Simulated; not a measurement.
# Short convergence ladders for the (110) slab of Cr (cut from a parent of space group no. 229; 5 atoms in the cell)

```
CELL_PARAMETERS angstrom
      2.48667     0.00000     0.00000
     -3.31556     2.34446     0.00000
      0.00000     0.00000    22.12139
ATOMIC_POSITIONS crystal
  Cr 0.00000 0.75000 0.31644
  Cr 0.00000 0.25000 0.40822
  Cr 0.00000 0.75000 0.50000
  Cr 0.00000 0.25000 0.59178
  Cr 0.00000 0.75000 0.68356
```
Moments meant for the start (each program seeds them in its own way; μB, in the order of the atoms Cr Cr Cr Cr Cr): 3.0 3.0 3.0 3.0 3.0.

Base method: PBE (plane waves, PAW).

Base settings: basis.ecutwfc = 420 eV; kpoints.mp_grid.grid = 10 10 1; hamiltonian.xc = pbe; hamiltonian.pseudopotentials = {kind: paw} (the program's default PAW files); magnetization.spin_polarized = true; scf.occupations.method = fermi_dirac; scf.occupations.width = 0.1 eV.

The count of work is k-points × plane waves × bands × iterations; it is no time. 

**The vacuum**

The mesh stays at the base's, so the ladder's end is converged at best in this setting alone.

Only quantities that move along the ladder and can be compared are tabulated.

These are the values that this program gave, and no reference: magnetic slabs can end in a higher state.

```tsv
vacuum between outermost atoms (Å)	free energy less the last step's (meV/atom)	largest difference of a force vector from the last step's (eV/Å)	count of work / last
3.0	-173.90	0.977	0.31
4.0	-56.02	0.388	0.36
5.0	-12.73	0.086	0.41
6.0	-2.64	0.014	0.35
7.0	-0.69	0.003	0.37
8.0	-0.20	0.001	0.40
10.0	-0.02	0.000	0.45
12.0	0.00	0.000	0.50
14.0	0.01	0.000	0.54
17.0	0.00	0.000	0.62
20.0	0.00	0.000	0.69
25.0	0.00	0.000	0.87
30.0	0.00	0.000	1.0
```

Smallest vacuum between outermost atoms (Å) that holds the free energy within 5 meV/atom of the last step, with all finer ones: 6.0, at 0.35 of the last step's count of work; the step before is off by 13 meV/atom.

Smallest vacuum between outermost atoms (Å) that holds the forces within 0.005 eV/Å of the last step, with all finer ones: 7.0, at 0.37 of the last step's count of work; the step before is off by 0.014 eV/Å.

**The plane-wave cutoff**

The mesh stays at the base's, so the ladder's end is converged at best in this setting alone.

Only quantities that move along the ladder and can be compared are tabulated.

These are the values that this program gave, and no reference: magnetic slabs can end in a higher state.

```tsv
basis.ecutwfc	free energy less the last step's (meV/atom)	largest difference of a force vector from the last step's (eV/Å)	count of work / last
210 eV	6371.61	0.392	0.12
250 eV	1734.69	0.320	0.16
295 eV	294.73	0.031	0.21
355 eV	19.51	0.003	0.28
420 eV	3.02	0.003	0.35
505 eV	1.25	0.001	0.48
630 eV	0.19	0.000	0.65
840 eV	0.00	0.000	1.0
```

Coarsest basis.ecutwfc that holds the forces within 0.005 eV/Å of the last step, with all finer ones: 355 eV, at 0.28 of the last step's count of work; the step before is off by 0.031 eV/Å.

Coarsest basis.ecutwfc that holds the free energy within 1 meV/atom of the last step, with all finer ones: 630 eV; the step before is off by 1.3 meV/atom.

**The depth of the relaxed slab**

On a (110) slab of Cr (cut from a parent of space group no. 229; 1 atoms in the cell), and deeper slabs.

In this ladder: relax = atoms; relax.f_tol = 0.02 eV/Å.

Surface energy = (E_slab − N e_bulk)/2A, with e_bulk from the bulk crystal on its finest mesh (364 k-points); errors per atom of slab and bulk, whose meshes differ, grow with N.

The mesh stays at the base's, so the ladder's end is converged at best in this setting alone.

Only quantities that move along the ladder and can be compared are tabulated.

These are the values that this program gave, and no reference: magnetic slabs can end in a higher state.

```tsv
atoms	surface energy (J/m²)	relaxation steps
1	3.519	1
2	3.073	5
3	3.319	5
4	3.292	4
```

Smallest size that holds the surface energy within 0.1 J/m² of the last step, with all finer ones: 3; the step before is off by 0.22 J/m².

On the base run: the starting cell has typed, rounded lattice constants, without a prior relaxation at this level. The slab is cut from that crystal, and its faces are unrelaxed. Its lattice was rescaled by up to half a per cent. The starting moments vanished: the run ended non-magnetic. With one atom per layer, the cell can't hold the antiferromagnetic order of bcc Cr, in which each (110) layer has both spin directions, so this state need not be the lowest, and the surface energies above leave that order out too. The program warned that a starting moment was not kept.

Left out of this page: 1 run of the series with a known weakness of the program.

Keys are those of the program.
